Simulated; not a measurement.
```yaml
crystal:
  lattice:
    - [4.67866, 0.00000, 0.00000]
    - [-2.33933, 4.05184, 0.00000]
    - [0.00000, 0.00000, 30.59120]
  atoms:
    - { symbol: Cd, position: [0.00000, 0.00000, 0.00013] }
    - { symbol: Te, position: [0.00000, 0.00000, 0.09397] }
    - { symbol: Cd, position: [0.66667, 0.33333, 0.12523] }
    - { symbol: Te, position: [0.66667, 0.33333, 0.21889] }
    - { symbol: Cd, position: [0.33333, 0.66667, 0.25013] }
    - { symbol: Te, position: [0.33333, 0.66667, 0.34381] }
    - { symbol: Cd, position: [0.00000, 0.00000, 0.37505] }
    - { symbol: Te, position: [0.00000, 0.00000, 0.46874] }
    - { symbol: Cd, position: [0.66667, 0.33333, 0.49998] }
    - { symbol: Te, position: [0.66667, 0.33333, 0.59366] }
    - { symbol: Cd, position: [0.33333, 0.66667, 0.62490] }
    - { symbol: Te, position: [0.33333, 0.66667, 0.71859] }
    - { symbol: Cd, position: [0.00000, 0.00000, 0.74983] }
    - { symbol: Te, position: [0.00000, 0.00000, 0.84350] }
    - { symbol: Cd, position: [0.66667, 0.33333, 0.87487] }
    - { symbol: Te, position: [0.66667, 0.33333, 0.96873] }
```

The numbers are results of PBE (plane waves to 420 eV, PAW), not measurements. Spin–orbit coupling is left out; with elements this heavy it can move edges by tenths of an eV. Its k-point mesh 9×9×2, Fermi–Dirac width 0.01 eV.

### Question
Which polytype is this, and how does it compare with the cubic form?

### Answer
CdTe 8H (hcccccch), stacking ACBACBAC, hexagonality 25 %, space group P3m1 (a stacking that need not occur in nature); +0.9 meV/atom against 3C, layer spacing over a = 0.8173 (ideal 0.8165).
